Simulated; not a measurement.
zinc blende AlAs, (111) cell, on its own PBE lattice.

```
CELL_PARAMETERS angstrom
      4.05084     0.00000     0.00000
     -2.02542     3.50813     0.00000
      0.00000     0.00000     9.92129
ATOMIC_POSITIONS crystal
  Al 0.00000 0.00000 0.99999
  As 0.00000 0.00000 0.25001
  Al 0.33333 0.66667 0.33333
  As 0.33333 0.66667 0.58334
  Al 0.66667 0.33333 0.66666
  As 0.66667 0.33333 0.91667
```

Levels used, each named beside its values: PBE (plane waves to 420 eV, PAW); PBE with spin-orbit coupling (plane waves to 420 eV, PAW); HSE06 (plane waves to 420 eV, PAW); HSE06 with spin-orbit coupling (plane waves to 420 eV, PAW). Geometries and values that name no level are of the first. Values not marked SOC have no spin–orbit coupling; PBE gaps are too small against experiment. Its k-point mesh 9×9×3, Fermi–Dirac width 0.01 eV. HSE06 ran on meshes of its own (6×6×2); its edges and gaps are taken over the mesh and over extra points off it, mostly where PBE has its edges.

All levels ran on one geometry.

```csv
level,mesh,gap (eV),valence edge over the mean potential (eV),conduction edge (eV)
PBE,9×9×3,1.50,1.05,2.55
HSE06,6×6×2,…,…,…
PBE+SOC,9×9×3,1.41,1.15,2.55
HSE06+SOC,6×6×2,…,…,…
```

Question: What belongs in the gaps?

Answer: 
- HSE06, gap (eV): 2.13
- HSE06, valence edge over the mean potential (eV): 0.61
- HSE06, conduction edge (eV): 2.74
- HSE06+SOC, gap (eV): 2.03
- HSE06+SOC, valence edge over the mean potential (eV): 0.71
- HSE06+SOC, conduction edge (eV): 2.74
